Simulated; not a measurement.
**Volume per atom of P3N5 (α phase, C2/c, No. 15) at several levels of theory**

No measured value is used here.

| level (code) | value (Å³/atom) |
|---|---|
| LDA | 12.18 |
| PBE | 12.64 |
| PBEsol | 12.42 |
| PBE-D3(BJ) | 12.37 |
| PBE-D4 | 12.33 |
| r²SCAN-D4 | 12.21 |
| r²SCAN+rVV10 | 12.25 |

LDA, PBE, PBEsol, PBE-D3(BJ), PBE-D4, r²SCAN-D4, r²SCAN+rVV10: the relaxation could not lower the start's symmetry, so the cell can be a saddle point above a distorted one. The program's density-functional and Hartree–Fock values are scalar-relativistic unless marked +SOC, with PAW data made under PBE.

The program is an electronic-structure code.
